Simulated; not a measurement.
A structure of (Hf,W)N alloy cell HfWN2 (rock salt start) off equilibrium:

```xyz
16
Lattice="-0.0001 4.4632 4.4648 4.4646 0.0000 4.4646 4.4648 4.4632 -0.0001" Properties=species:S:1:pos:R:3 pbc="T T T"
W      0.0000     0.0000     0.0000
Hf     2.2324     2.2316    -0.0001
Hf     2.2323     0.0000     2.2323
W      4.4647     2.2316     2.2323
Hf    -0.0001     2.2316     2.2324
Hf     2.2323     4.4632     2.2323
W      2.2323     2.2316     4.4647
W      4.4646     4.4632     4.4646
N      2.2212     2.2316     2.2212
N      4.4647     4.4479     2.2323
N      4.4430     2.2316     4.4430
N      6.6970     4.4785     4.4646
N      2.2323     4.4479     4.4647
N      4.4863     6.6948     4.4863
N      4.4646     4.4785     6.6970
N      6.7081     6.6948     6.7081
```

Level of theory: PBE (plane waves to 420 eV, PAW). No spin–orbit coupling. Its k-point mesh 5×5×5, Fermi–Dirac width 0.05 eV.

**Question.** What forces act on the atoms (eV/Å, in the order given), and what is the pressure?

**Answer.** 
```
atom      Fx      Fy      Fz
----  ------  ------  ------
W1     0.000   0.000   0.000
Hf2    0.000   0.000   0.000
Hf3    0.000   0.000   0.000
W4     0.000   0.000   0.000
Hf5    0.000   0.000   0.000
Hf6    0.000   0.000   0.000
W7     0.000   0.000   0.000
W8     0.000   0.000   0.000
N9     0.015   0.000   0.015
N10    0.000   0.187   0.000
N11   -0.001   0.000  -0.001
N12    0.000  -0.187   0.000
N13    0.000   0.187   0.000
N14    0.001   0.000   0.001
N15    0.000  -0.187   0.000
N16   -0.015   0.000  -0.015
```

Pressure: -4.07 GPa.
